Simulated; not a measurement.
GaN: element substitutions

The parent structure is GaN in the wurtzite structure (space group P6_3mc, No. 186; a = 3.183 Å, c = 5.184 Å).

Each row replaces one element on all its sites; cell and atoms are relaxed.

Method: r2SCAN/PAW, without spin-orbit coupling, earlier PAW set.

### Question
Only one of these has no band gap. Which?
A) Ga → Al
B) Ga → B
C) N → Sb
D) N → B

### Answer
D, N → B. Computed: N → B: zero; Ga → Al: 4.87 eV; Ga → B: 5.74 eV; N → Sb: 0.41 eV

Spin-orbit coupling, missing from the scalar runs, can matter with Sb. Stability against distortions was not tested. As relaxed here, GaB is a hypothetical phase, not in the database extracts checked. For GaSb in this form, whether it has been made was not checked. The final runs are not spin-polarised. GaB (to P6_3/mmc) changed shape or symmetry markedly on relaxing and may have left the parent's structure type. Wurtzite is not the usual structure of GaSb or BN at room temperature and ambient pressure; the BN gap is that of the metastable wurtzite form, not of layered hexagonal BN.
